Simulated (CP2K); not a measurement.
CP2K run on a (001) slab of MgBr2 (cut from a parent of space group no. 164; 3 atoms in the cell): self-consistent single point.

Level of theory: LDA (Pade form), GPW, DZVP-MOLOPT-SR-GTH basis, GTH-PADE potentials (GTH_POTENTIALS) (CP2K).

The change in words: vacuum of 6 angstrom (first run: 14 Å); SURFACE_DIPOLE_CORRECTION: default → T. Reference geometry:
```
CELL_PARAMETERS angstrom
      3.83818     0.00000     0.00000
     -1.91909     3.32396     0.00000
      0.00000     0.00000    16.97451
ATOMIC_POSITIONS crystal
  Mg 0.00000 0.00000 0.50000
  Br 0.33333 0.66667 0.58762
  Br 0.66667 0.33333 0.41238
```

Reference input (self-consistent single point, DFT LDA (Pade form), GPW, DZVP-MOLOPT-SR-GTH basis, GTH-PADE potentials (GTH_POTENTIALS)): CUTOFF = 1000 Ry; REL_CUTOFF = 50 Ry; SMEAR/METHOD = FERMI_DIRAC; ELECTRONIC_TEMPERATURE = 580.23 K; KPOINTS/SCHEME = MONKHORST-PACK 3 3 1; XC_FUNCTIONAL = PADE; Mg/BASIS_SET = DZVP-MOLOPT-SR-GTH-q10; Mg/POTENTIAL = GTH-PADE-q10; Br/BASIS_SET = DZVP-MOLOPT-SR-GTH-q7; Br/POTENTIAL = GTH-PADE-q7; METHOD = GPW; EPS_DEFAULT = 1e-11. This run's input differs from it in these lines:

```diff
@@ -11,2 +11,4 @@
     POTENTIAL_FILE_NAME GTH_POTENTIALS
+    SURFACE_DIPOLE_CORRECTION T
+    SURF_DIP_DIR Z
     &QS
@@ -65,3 +67,3 @@
       B -1.91909100 3.32396400 0.00000000
-      C 0.00000000 0.00000000 16.97450800
+      C 0.00000000 0.00000000 8.97451100
       PERIODIC XYZ
@@ -69,5 +71,5 @@
     &COORD
-      Mg       0.00000000     0.00000000     8.48720308
-      Br      -0.00000159     2.21597711     9.97450947
-      Br       1.91909359     1.10798689     6.99999853
+      Mg       0.00000000     0.00000000     4.48720165
+      Br      -0.00000159     2.21597711     5.97451146
+      Br       1.91909359     1.10798689     2.99999954
     &END COORD
```

Output, abridged:

```
 SCF WAVEFUNCTION OPTIMIZATION

  Step     Update method      Time    Convergence         Total energy    Change

 *******************************************************************************
 *   ___                                                                       *
 *  /   \                                                                      *
 * [ABORT]                                                                     *
 *  \___/       Dipole correction needs more vacuum space above the surface    *
 *    |                                                                        *
   [... lines left out ...]
 * / \                                                    surface_dipole.F:207 *
 *******************************************************************************

 ===== Routine Calling Stack =====

            9 calc_dipsurf_potential
            8 qs_ks_build_kohn_sham_matrix
            7 rebuild_ks_matrix
            6 qs_ks_update_qs_env
            5 scf_env_do_scf_inner_loop
            4 scf_env_do_scf
            3 qs_energies
            2 qs_forces
            1 CP2K
Abort(1) on node 0 (rank 0 in comm 0): application called MPI_Abort(MPI_COMM_WORLD, 1) - process 0
```

The program stopped with an error. 

The starting cell comes from a database of computed structures (which also holds hypothetical and non-ambient phases and stackings), without a prior relaxation at this level. The slab is cut from that crystal, and its faces are unrelaxed. Its lattice was rescaled by up to half a per cent. Values carry the incompleteness of an atom-centred basis.
